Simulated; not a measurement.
## Amorphous IGZO (In10Ga10Zn5O35)

The cell was made by melting and quenching with the CHGNet potential and then relaxed with DFT. O atoms were pushed apart under 1.9 Å during the dynamics, to hinder bonds among them. The hot cell started wider than the set density and was brought back towards it in steps. It is the lowest in DFT energy of 2 quenches. It is a model cell: composition and starting density were chosen by hand, and all elements were melted together. No dispersion term was used. It was annealed in between by ab initio MD, 81 steps of 2.0 fs from 1265 K.

Methods: PBE, scalar-relativistic without spin-orbit coupling; r2SCAN, scalar-relativistic without spin-orbit coupling; HSE06, scalar-relativistic without spin-orbit coupling. Geometry, pressure, stress and energy are those of the PBE run. Its sampling: a 2×2×2 Γ-centred mesh; Fermi-Dirac width 0.02 eV; no spin polarisation. Other functionals are single points at the zone centre (r2SCAN at 500 eV; exact exchange cut at the cell's faces), free to take moments where seeds were set. At PBE the levels at the filled edge of the gap are localised (band-tail or defect states).

```json
{
  "number_of_atoms_in_the_cell": "60",
  "Density (volume relaxed, without dispersion)": "5.71 g/cm^3",
  "volume_per_atom": "13.23 Å³",
  "Pressure on a 2×2×2 Γ-centred mesh": "0.13 GPa",
  "Largest force and stress component on that mesh (the relaxation ran on the zone centre alone)": "0.11 eV/Å and 1.4 GPa",
  "Energy relative to spinel ZnGa2O4 + bixbyite In2O3 (lowest mix at this level among the phases computed, not always the ambient ones)": "155 meV/atom",
  "Level gap on a 2×2×2 Γ-centred mesh (PBE)": "0.84 eV",
  "Level gap at the zone centre (PBE)": "0.86 eV",
  "Level gap at the zone centre (r2SCAN)": "1.33 eV",
  "Level gap at the zone centre (HSE06)": "2.48 eV"
}
```

Cut-offs for bonds: In-In 3.12 Å, In-Ga 2.90 Å, In-Zn 2.90 Å, In-O 2.68 Å, Ga-Ga 2.68 Å, Ga-Zn 2.68 Å, Ga-O 2.26 Å, Zn-Zn 2.68 Å, Zn-O 2.26 Å, O-O 1.58 Å. Two cations that share two anions don't count as bonded, nor two that share one unless they lie closer than In-In 3.04 Å, In-Ga 2.82 Å, In-Zn 2.82 Å, Ga-Ga 2.61 Å, Ga-Zn 2.61 Å, Zn-Zn 2.61 Å.

The mean coordination of In by anions is 5.40 (6 with 5, 4 with 6) and the mean coordination of Ga by anions is 4.30 (7 with 4, 3 with 5). The mean coordination of Zn by anions comes out as 3.80 (1 with 3, 4 with 4). The mean coordination of O is 3.31 (24 with 3, 11 with 4) and the mean In-O bond comes out as 2.209 Å (spread 0.137 Å, 54 counted). The mean Ga-O bond is 1.913 Å (spread 0.063 Å, 43 counted).

Its density started from a set value of 5.74 g/cm³. The quench (nominally 84 K/ps over its main leg) was far faster than any real one, so the model tends to hold more defects than a real film. One small periodic cell is one sample of the glass; other quenches scatter about these values. The volume was free in the relaxation, at fixed shape. Stress components on the final sampling reach 1.4 GPa.
